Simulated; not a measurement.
Consider the strain energy of C, cell A over cell B. The value is E(A) − E(B), in meV per atom.

A: C (Imma), 2 atoms in the cell, strained: lattice held at the given values, k-point mesh 14×14×13 on the run's own vectors.
```xyz
2
Lattice="2.5679 0.0000 0.0000 1.3465 2.1866 0.0000 1.4717 0.8221 2.1718" Properties=species:S:1:pos:R:3 pbc="T T T"
C     -0.0001    -0.0001     0.0001
C      1.3466     0.7522     0.5429
```

B: C (I4₁/amd), 2 atoms in the cell, strained: lattice held at the given values, k-point mesh 14×14×14 on the run's own vectors.
```yaml
crystal:
  lattice:
    - [2.50459, 0.00000, 0.00000]
    - [1.25230, 2.31245, 0.00000]
    - [1.25230, 0.95610, 2.10554]
  atoms:
    - { symbol: C, position: [0.00000, 0.00000, 0.00000] }
    - { symbol: C, position: [0.25000, 0.25000, 0.25000] }
```

Computed with an electronic-structure code (plane waves, PAW), the program's default PAW set, cutoff 420 eV, 500 eV for r2SCAN. The structures are at rest with PBE, within the held lattices; other levels are single points on them. HSE06 runs on coarser k-point meshes, mended by the PBE difference between the two meshes. Neutral cells; Fermi-Dirac smearing of at most 0.05 eV in the solids, energies taken to zero width. The lattices are those relaxed with PBE or held as stated, so at other levels the solids can be strained, which adds to the spread. A dispersion term (D3(BJ), or D4 for r2SCAN) was computed beside these levels and is taken off wherever the name lacks it. Static lattices, no vibrational contributions.

Estimate the value that PBE returns for this input.

-4 meV/atom for A less B, so C (Imma) (A) lies lower.

What do the other levels give, and how wide is the spread?


```json
[
 {"Level": "r2SCAN", "value (meV/atom)": "-7", "less PBE": "-3"},
 {"Level": "HSE06", "value (meV/atom)": "-5", "less PBE": "-1"}
]
```

The levels shown span 3 meV/atom, from r2SCAN (-7) to PBE (-4).

The program is an electronic-structure code.
